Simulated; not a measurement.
Output of an unnamed-code run (abridged):

```
WARN basis.ecutwfc = 420 eV, the default
WARN dft: RAYON_NUM_THREADS=1 ignored (pool sized by the plan → 1); use --threads N
Pseudopotentials: kind: paw
Pseudopotential: Be, paw, valence charge 2
Pseudopotential: Co, paw, valence charge 17
Crystal: 2 atoms, lattice volume = 17.009 Å³
Basis set: ecut = 420 eV, 341 PW (Γ), exchange–correlation on 36×36×36 points (8 copies of the dense FFT grid, shifted against one another)
Bands: 15, of which v1, the nominal top of the filled ones, is band 10 counted from 1 (9 counted from 0)
Symmetry: 48 space group operations
Space group: Pm-3m (ITA 221), of the structure as read, at distance tolerance 2.6e-5 Å
Magnetic group: BNS 221.92 (UNI 1594), of the structure as read, at distance tolerance 2.6e-5 Å
k-points: 35 of 729
PAW frozen core: Be, regenerated for the run's functional, and the local potential with it
PAW frozen core: Co, regenerated for the run's functional, and the local potential with it
Initial density: superposition of atomic densities (chi_scale 0.1, normalization cell)
Starting moments: Σ|m| = 3 μB on 1 of 2 sites
Initial wavefunctions: pseudopotential atomic-orbital guess
Eigensolver: davidson
Functional: x = pbesol(κ = 0.804, μ = 0.12345679012345678), c = pbesol(β = 0.046)
SCF iter   1: F=—  HF=-5185.095472 eV  |F-HF|=—  |Δ(HF+E_count)|=         —  Δρ=3.13e-1 (↑3.13e-1 ↓1.48e-1)  dr2=4.02e0  dr2_m=8.12e0  M=0.752 μB ∫|m|=0.877 μB  β_m=0.30  ethr=3.10e-3  ⟨swp⟩=4.7  Hψ=5177  notcnv=0
Mixer restart at iter 1: flushing history
all-band conjugate gradients solve this SCF's bands
preconditioner: auto → none
SCF iter   2: F=—  HF=-5183.069104 eV  |F-HF|=—  |Δ(HF+E_count)|=    2.03e0  Δρ=1.65e-1 (↑1.51e-1 ↓1.65e-1)  dr2=5.81e-2  dr2_m=3.86e0  M=0.756 μB ∫|m|=0.884 μB  β_m=0.49  ethr=3.10e-3  ⟨swp⟩=3.2  Hψ=2588  notcnv=0  defer=26
SCF iter   3: F=—  HF=-5184.999455 eV  |F-HF|=—  |Δ(HF+E_count)|=    1.93e0  Δρ=1.77e-1 (↑1.77e-1 ↓2.48e-2)  dr2=4.04e0  dr2_m=1.15e0  M=0.506 μB ∫|m|=0.613 μB  β_m=0.49  ethr=3.06e-4  ⟨swp⟩=3.4  Hψ=3030  notcnv=0  defer=28
SCF iter   4: F=—  HF=-5183.940556 eV  |F-HF|=—  |Δ(HF+E_count)|=    1.06e0  Δρ=2.72e-2 (↑4.05e-3 ↓2.72e-2)  dr2=8.78e-2  dr2_m=2.26e-2  M=0.415 μB ∫|m|=0.493 μB  β_m=0.74  ethr=3.06e-4  ⟨swp⟩=3.0  Hψ=2850  notcnv=0  defer=33
SCF iter   5: F=—  HF=-5184.026287 eV  |F-HF|=—  |Δ(HF+E_count)|=   8.57e-2  Δρ=1.56e-2 (↑1.10e-2 ↓1.56e-2)  dr2=7.74e-2  dr2_m=1.01e-3  M=0.338 μB ∫|m|=0.391 μB  β_m=0.87  ethr=3.06e-4  ⟨swp⟩=2.3  Hψ=2111  notcnv=0  defer=35
SCF iter   6: F=—  HF=-5184.018618 eV  |F-HF|=—  |Δ(HF+E_count)|=   7.67e-3  Δρ=3.14e-3 (↑2.28e-3 ↓3.14e-3)  dr2=3.64e-3  dr2_m=4.17e-5  M=0.307 μB ∫|m|=0.344 μB  β_m=0.79  ethr=3.06e-4  ⟨swp⟩=2.2  Hψ=1720  notcnv=0  defer=35
SCF iter   7: F=—  HF=-5184.019075 eV  |F-HF|=—  |Δ(HF+E_count)|=   4.57e-4  Δρ=1.07e-3 (↑7.02e-4 ↓1.07e-3)  dr2=3.52e-4  dr2_m=8.91e-6  M=0.313 μB ∫|m|=0.351 μB  β_m=0.90  ethr=1.92e-5  ⟨swp⟩=1.0  Hψ=1486  notcnv=0  defer=35
SCF iter   8: F=—  HF=-5184.019095 eV  |F-HF|=—  |Δ(HF+E_count)|=   1.95e-5  Δρ=9.05e-5 (↑9.05e-5 ↓1.01e-5)  dr2=1.29e-6  dr2_m=3.18e-7  M=0.315 μB ∫|m|=0.353 μB  β_m=0.90  ethr=1.85e-6  ⟨swp⟩=2.3  Hψ=1300  notcnv=0  defer=35
SCF iter   9: F=—  HF=-5184.019094 eV  |F-HF|=—  |Δ(HF+E_count)|=   9.65e-7  Δρ=6.45e-5 (↑4.81e-5 ↓6.45e-5)  dr2=3.30e-8  dr2_m=4.93e-7  M=0.315 μB ∫|m|=0.352 μB  β_m=0.92  ethr=6.79e-9  ⟨swp⟩=2.0  Hψ=1327  notcnv=0  defer=35
SCF iter  10: F=—  HF=-5184.019094 eV  |F-HF|=—  |Δ(HF+E_count)|=   2.50e-8  Δρ=2.08e-5 (↑2.08e-5 ↓3.89e-6)  dr2=3.94e-8  dr2_m=2.28e-8  M=0.315 μB ∫|m|=0.352 μB  β_m=0.96  ethr=1.74e-10  ⟨swp⟩=2.1  Hψ=1563  notcnv=0  defer=35
SCF iter  11: F=—  HF=-5184.019094 eV  |F-HF|=—  |Δ(HF+E_count)|=  6.15e-10  Δρ=6.92e-6 (↑6.92e-6 ↓4.63e-6)  dr2=7.79e-10  dr2_m=5.18e-9  M=0.315 μB ∫|m|=0.352 μB  β_m=0.98  ethr=1.74e-10  ⟨swp⟩=1.7  Hψ=1208  notcnv=0  defer=35
SCF iter  12: F=-5184.019094 eV  HF=-5184.019094 eV  |F-HF|=3.09e-10  |Δ(HF+E_count)|=  2.79e-10  Δρ=1.23e-6 (↑4.87e-7 ↓1.23e-6)  dr2=3.72e-10  dr2_m=2.20e-11  M=0.315 μB ∫|m|=0.352 μB  ethr=4.10e-12  ⟨swp⟩=3.4  Hψ=3235  notcnv=0
SCF 1 converged in 12 iterations: F = -5184.019094 eV  dr2 = 3.72e-10
SCF converged after 12 iterations
Magnetization: 0.3147 μB (9.6574 up, 9.3426 down)
Absolute magnetization: 0.3520 μB (∫|ρ↑−ρ↓|, with the PAW one-centre terms)
Spin contamination: 0.0024 ħ² per cell (⟨S²⟩ above its minimum at these occupations)
Per-site moments (μB) at R_I (Å): [(-0.011914244308566, 0.9187203432753348), (0.32411430472141006, 0.9187203432753348)]
Free energy (F): -5184.019094 eV
Harris-Foulkes:  -5184.019094 eV  (|F-HF|=3.09e-10)
Internal energy: -5183.955802 eV  (E = F + TS)
E sigma→0 (E₀):  -5183.987448 eV
Entropy (-TS):   -0.063292 eV (-31.646 meV/atom)
Fermi energy:    14.988527 eV
--- Per-component energies (eV) ---
  E_band       = -276.246546
  E_kinetic    = 317.497508
  E_local      = -3169.379113  (includes V_loc(G=0)·N_el)
  E_nonlocal   = 441.411798
  E_hartree    = 1416.974115
  E_xc         = -113.517628
  E_vxc        = -141.261436  (∫ρ·V_xc dr)
  E_paw        = -1597.104066  (= ΣΔE_a)
  E_vpaw       = -558.465017  (= ΣTr[D̂ρ^β])
  E_aug_tail   = 0.000022  (compensation charges beyond the density's cutoff)
  E_ewald      = -2480.036390
  E_core_change = 0.197951  (= ΣΔE_core)
  E_smearing   = -0.063292  (= −TS)
  E_closure    = -0.000000  (closes the sum)
  Σ components = -5184.019094   (vs F -5184.019094, Δ=0.00e0)
--- Forces (eV/Å), atoms counted from 1 ---
  atom   1  Be     0.00000000    -0.00000000     0.00000000
  atom   2  Co     0.00000000     0.00000000    -0.00000000
  max |Σ_I F_I| component: 1.68e-28 eV/Å
--- Stress (GPa, compression-positive) ---
       -1.239968      -0.000000       0.000000
       -0.000000      -1.239968      -0.000000
        0.000000       0.000000      -1.239968
  P = ⅓ Tr σ = -1.2400 GPa (-12.400 kbar)
  The stress holds the Pulay correction. Without it, at fixed plane waves, as pw.x and ABINIT print it: P = -1.3203 GPa
--- Band table (eV; the first three rows and the last of 70) ---
  k-point 0 ↑: bands = ["-79.3797", "-42.7492", "-42.7492", "-42.7492", "5.2280", "12.0776", "12.0776", "14.7928", "14.7928", "14.7928", "22.8161", "22.8161", "22.8161", "30.4589", "30.4589"]
  k-point 1 ↑: bands = ["-79.3782", "-42.7646", "-42.7479", "-42.7479", "5.4835", "12.1060", "12.1346", "14.6146", "14.6146", "14.8049", "21.5288", "23.2408", "23.2408", "30.4670", "31.8930"]
  k-point 2 ↑: bands = ["-79.3745", "-42.8034", "-42.7445", "-42.7445", "6.2204", "12.1007", "12.2820", "14.2088", "14.2088", "14.8355", "19.2482", "24.3821", "24.3821", "30.4901", "34.1438"]
  k-point 34 ↓: bands = ["-78.9636", "-42.4792", "-42.4788", "-42.4788", "11.0283", "11.1773", "11.1773", "15.6716", "15.6716", "19.5523", "21.1740", "21.1740", "23.6968", "23.6968", "24.0489"]
```

The structure:

```
CELL_PARAMETERS angstrom
      2.57175     0.00000     0.00000
      0.00000     2.57175     0.00000
      0.00000     0.00000     2.57175
ATOMIC_POSITIONS crystal
  Be 0.00000 0.00000 0.00000
  Co 0.50000 0.50000 0.50000
```
Moments meant for the start (each program seeds them in its own way; μB, in the order of the atoms Be Co): 0.0 3.0.

Question: Reconstruct the input of this run.

Answer: Other spellings and defaults could give the same log, and not every line can be read from it. The input that was run (DFT, PBEsol, plane waves, PAW files made with PBE):

Unnamed-code input:
```yaml
crystal:
  lattice:
    - [2.571750, 0.000000, 0.000000]
    - [0.000000, 2.571750, 0.000000]
    - [0.000000, 0.000000, 2.571750]
  atoms:
    - { symbol: Be, position_ang: [0.000000, 0.000000, 0.000000] }
    - { symbol: Co, position_ang: [1.285875, 1.285875, 1.285875], spin: 3.0 }
kpoints:
  mp_grid: { grid: [9, 9, 9] }
hamiltonian:
  xc: pbesol
  pseudopotentials: { paw: { folder: ./paw }, kind: paw }
magnetization:
  spin_polarized: true
scf:
  occupations: { method: fermi_dirac, width: 0.0073 Ry }
output:
  forces: true
  eigenvalues: true
  stress: true
```

The starting cell comes from a database of computed structures (which also holds hypothetical and non-ambient phases and stackings), without a prior relaxation at this level. The moments shrank to a small part of their start, a low-spin state that need not be the lowest. The unnamed code's pressure includes its estimate of the finite-basis (Pulay) stress.

The unnamed code is a quantum-chemistry and plane-wave program.
